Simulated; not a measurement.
A structure of alpha-tellurene on alpha-tellurene off equilibrium:

```yaml
crystal:
  lattice:
    - [4.15842, 0.00000, 0.00000]
    - [-2.07921, 3.60130, 0.00000]
    - [0.00000, 0.00000, 28.65400]
  atoms:
    - { symbol: Te, position: [0.66667, 0.33333, 0.31409] }
    - { symbol: Te, position: [0.00000, 0.00000, 0.37825] }
    - { symbol: Te, position: [0.33333, 0.66667, 0.44241] }
    - { symbol: Te, position: [0.00000, 0.33333, 0.55758] }
    - { symbol: Te, position: [0.33333, 0.00000, 0.62174] }
    - { symbol: Te, position: [0.66667, 0.66667, 0.68589] }
```

Level of theory: PBE+D3(BJ) (plane waves to 420 eV, PAW). Spin–orbit coupling is left out. Its k-point mesh 9×9×1, Fermi–Dirac width 0.01 eV. A dipole correction is on.

**Question.** What forces act on the atoms (eV/Å, in the order given)?

**Answer.** 
```csv
atom,Fx,Fy,Fz
Te1,0.049,0.033,0.037
Te2,-0.057,-0.022,-0.066
Te3,0.056,0.062,0.074
Te4,-0.056,-0.062,-0.074
Te5,0.057,0.022,0.066
Te6,-0.049,-0.033,-0.037
```
